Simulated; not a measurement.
Substrate model: beta-cristobalite SiO2(111) with single silanols, 2x2 cell, lowest Si atoms H-capped and held; cell 10.3 x 10.3 Å at 60°; in-plane lattice constant set by hand; about 7 Å thick over the host's atoms, 24 atoms held. Level of theory: PBE-D3(BJ) (plane waves to 420 eV, PAW). k mesh 1 x 1 x 1. The slab states were run without spin polarisation. No spin-orbit coupling. No Hubbard U. A thicker slab, a larger cell or a denser mesh can move such energies by a tenth of an eV or more. Energies are static: no zero-point or thermal part. Each state was relaxed from one prepared geometry.

End state of this step: H2 attacks the fragment of WF6 (once exchanged) and HF forms. Atoms near the product:

```
atom   x (Å)  y (Å)   z (Å)
-----  -----  -----  ------
O(48)  4.872  8.402   9.125
H(49)  5.192  8.885   9.913
W(a0)  7.120  5.178  10.820
F(a1)  6.214  6.484  11.872
F(a2)  5.880  9.101  11.572
F(a3)  8.486  5.257  12.086
F(a5)  8.106  6.665  10.105
F(a6)  5.357  4.600  10.609
H(c0)  7.296  3.608  11.456
H(c1)  6.025  8.190  11.796
```

**Question.** What energy does it take to move HF into the gas, one a cell, with the surface relaxed behind it, and what are its closest contacts before it leaves?

**Answer.** 0.38 eV. Its closest contacts to the rest of the cell: H(c1)...F(a1) 1.72 Å, F(a2)...H(49) 1.81 Å, H(c1)...H(49) 2.17 Å.

The cristobalite slab is an idealised model of a hydroxylated silica surface, not a relaxed bulk phase.
